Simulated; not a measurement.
Starting geometry of a relaxation of a model of amorphous Bi$_{20}$Te$_{30}$, as a machine-learned potential (CHGNet) left it. It is a model cell: composition and starting density were chosen by hand, and all elements were melted together.

```yaml
crystal:
  lattice:
    - [12.23885, 0.00000, 0.00000]
    - [0.00000, 12.23885, 0.00000]
    - [0.00000, 0.00000, 12.23885]
  atoms:
    - { symbol: Bi, position: [0.95051, 0.46623, 0.74175] }
    - { symbol: Bi, position: [0.29120, 0.96643, 0.03240] }
    - { symbol: Bi, position: [0.02806, 0.16694, 0.83556] }
    - { symbol: Bi, position: [0.39957, 0.65490, 0.03248] }
    - { symbol: Bi, position: [0.45118, 0.87095, 0.69414] }
    - { symbol: Bi, position: [0.68730, 0.11528, 0.66464] }
    - { symbol: Bi, position: [0.09577, 0.62411, 0.36500] }
    - { symbol: Bi, position: [0.62763, 0.76141, 0.34158] }
    - { symbol: Bi, position: [0.63643, 0.49901, 0.84446] }
    - { symbol: Bi, position: [0.37349, 0.20885, 0.78539] }
    - { symbol: Bi, position: [0.03933, 0.18716, 0.48082] }
    - { symbol: Bi, position: [0.69278, 0.06597, 0.99716] }
    - { symbol: Bi, position: [0.04084, 0.80519, 0.75499] }
    - { symbol: Bi, position: [0.27392, 0.93168, 0.40893] }
    - { symbol: Bi, position: [0.76580, 0.41172, 0.44270] }
    - { symbol: Bi, position: [0.34757, 0.47449, 0.51526] }
    - { symbol: Bi, position: [0.23338, 0.30658, 0.12095] }
    - { symbol: Bi, position: [0.95952, 0.00877, 0.28237] }
    - { symbol: Bi, position: [0.52740, 0.15744, 0.29253] }
    - { symbol: Bi, position: [0.85365, 0.47317, 0.11127] }
    - { symbol: Te, position: [0.86590, 0.63688, 0.90327] }
    - { symbol: Te, position: [0.78855, 0.26928, 0.83937] }
    - { symbol: Te, position: [0.04949, 0.39694, 0.97077] }
    - { symbol: Te, position: [0.07250, 0.10805, 0.07399] }
    - { symbol: Te, position: [0.28884, 0.52213, 0.24317] }
    - { symbol: Te, position: [0.73091, 0.25175, 0.16353] }
    - { symbol: Te, position: [0.99595, 0.38919, 0.33329] }
    - { symbol: Te, position: [0.63201, 0.58802, 0.08894] }
    - { symbol: Te, position: [0.17361, 0.30587, 0.65703] }
    - { symbol: Te, position: [0.78403, 0.15450, 0.43571] }
    - { symbol: Te, position: [0.22259, 0.00111, 0.78563] }
    - { symbol: Te, position: [0.43358, 0.63585, 0.77950] }
    - { symbol: Te, position: [0.52600, 0.88623, 0.93047] }
    - { symbol: Te, position: [0.13111, 0.83191, 0.22247] }
    - { symbol: Te, position: [0.38294, 0.41825, 0.93064] }
    - { symbol: Te, position: [0.46298, 0.91900, 0.23460] }
    - { symbol: Te, position: [0.03938, 0.93128, 0.51456] }
    - { symbol: Te, position: [0.86354, 0.97612, 0.81446] }
    - { symbol: Te, position: [0.39899, 0.71448, 0.47471] }
    - { symbol: Te, position: [0.44740, 0.17389, 0.03772] }
    - { symbol: Te, position: [0.17910, 0.75152, 0.95544] }
    - { symbol: Te, position: [0.76719, 0.90157, 0.17459] }
    - { symbol: Te, position: [0.84428, 0.63450, 0.33111] }
    - { symbol: Te, position: [0.52995, 0.34844, 0.64737] }
    - { symbol: Te, position: [0.75040, 0.57138, 0.63110] }
    - { symbol: Te, position: [0.12109, 0.60696, 0.61703] }
    - { symbol: Te, position: [0.52784, 0.39843, 0.35849] }
    - { symbol: Te, position: [0.66567, 0.88416, 0.55963] }
    - { symbol: Te, position: [0.45565, 0.08205, 0.55201] }
    - { symbol: Te, position: [0.25528, 0.17651, 0.33892] }
```

The numbers are results of PBE-D3(BJ), scalar-relativistic without spin-orbit coupling, PAW (unnamed code default set, large-core Te) (plane waves to 420 eV), not measurements. Sampling: one k-point at (1/4, 1/4, 1/4); Fermi-Dirac width 0.05 eV; no spin polarisation. The cell may change its volume, not its shape.

Bonds are counted up to Bi-Bi 3.55 Å, Bi-Te 3.54 Å, Te-Te 3.31 Å.

### Question
What does the relaxation do?

### Answer
The energy falls by 96 meV/atom in 27 steps, and the largest force component goes from 0.97 to 0.020 eV/Å. The calculation finished and met its thresholds. The volume changes by -6.3 %, to 1717.4 Å³ (the energy change holds a step of up to some meV/atom where a fresh plane-wave basis is taken at the new cell). Stress components of up to 0.4 GPa stay. Mean coordination at one set of cut-offs (metal atoms count anions alone where O, N, F or Cl are present): Bi 5.95 to 5.50, Te 3.97 to 3.73.

### Question
Which 6 atoms move most, and how (Å, apart from the cell's own change and a common shift)?

### Answer

```json
[
 {"atom": "Bi11", "dx": "0.28", "dy": "-0.80", "dz": "1.03"},
 {"atom": "Te37", "dx": "-0.77", "dy": "-0.63", "dz": "-0.28"},
 {"atom": "Te27", "dx": "0.87", "dy": "-0.18", "dz": "0.50"},
 {"atom": "Te32", "dx": "-0.77", "dy": "-0.43", "dz": "0.47"},
 {"atom": "Te43", "dx": "0.21", "dy": "-0.15", "dz": "-0.90"},
 {"atom": "Te26", "dx": "0.85", "dy": "-0.09", "dz": "0.35"}
]
```
